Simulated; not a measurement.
Consider a 28-atom supercell of MoP (space group P-6m2, No. 187; a = 3.206 Å, c = 3.174 Å) at its relaxed geometry.

Calculations: PBEsol, PAW, 420 eV (without spin-orbit coupling).

One neutral defect a cell, atoms relaxed at fixed cell.

One change was made to it. Results:

```json
[
 {"quantity": "largest displacement of a host atom from its site in the perfect cell", "base": "–", "after": "0.04 Å"},
 {"quantity": "pressure", "base": "0.0 GPa", "after": "1.4 GPa"}
]
```

Question: What was done to the base?
(A) Si on a P site
(B) S on a P site
(C) H interstitial (started 1.93 Å from the nearest host atom)

Answer: C, H interstitial (started 1.93 Å from the nearest host atom). For comparison, the pressure in the other runs: S on a P site gives -0.1 GPa; Si on a P site gives 0.8 GPa.

In so small a cell the defect repeats every few ångströms: this is an ordered compound, not a dilute defect. All final runs are without spin polarisation. An odd electron count without spin: Mo14P14H, Mo14P13S and Mo14SiP13.
